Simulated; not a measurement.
A short convergence ladder for LiI (I4mm, 2 atoms in the cell)

```
LiI
1.0
    0.00000     3.02505     3.02505
    3.02505     0.00000     3.02505
    3.02505     3.02505     0.00000
Li I
1 1
Direct
  0.00826   0.00826   0.99174
  0.50000   0.50000   0.50000
```

Base method: PBE (plane waves, PAW).

Base settings: basis.ecutwfc = 420 eV; kpoints.mp_grid.grid = 7 7 7; hamiltonian.xc = pbe; hamiltonian.pseudopotentials = {kind: paw} (the program's default PAW files); scf.occupations.method = fermi_dirac; scf.occupations.width = 0.05 eV.

**The width of Fermi-Dirac smearing**

The mesh stays at the base's, so the ladder's end is converged at best in this setting alone.

Only quantities that move along the ladder and can be compared are tabulated.

| scf.occupations.width | free energy less the last step's (meV/atom) | pressure (GPa) | gap on the mesh (eV) |
|---|---|---|---|
| 1 eV | -174.42 | 0.82 | 4.244 |
| 0.5 eV | -4.43 | -0.23 | 4.199 |
| 0.2 eV | 0.00 | -0.28 | 4.196 |
| 0.1 eV | 0.00 | -0.28 | 4.196 |
| 0.02 eV | 0.00 | -0.28 | 4.196 |

Widest scf.occupations.width that holds the gap on the mesh within 0.01 eV of the last step, with all finer ones: 0.5 eV; the step before is off by 0.048 eV.

Widest scf.occupations.width that holds the free energy within 2 meV/atom of the last step, with all finer ones: 0.2 eV; the step before is off by 4.4 meV/atom.

Widest scf.occupations.width that holds the pressure within 0.05 GPa of the last step, with all finer ones: 0.5 eV; the step before is off by 1.1 GPa.

On the base run: the starting cell has typed, rounded lattice constants, without a prior relaxation at this level. Its lattice was rescaled by up to half a per cent. One atom was moved a little off its site on purpose. Spin-orbit coupling is off. The program's pressure includes its estimate of the finite-basis (Pulay) stress.

Keys are those of the program.
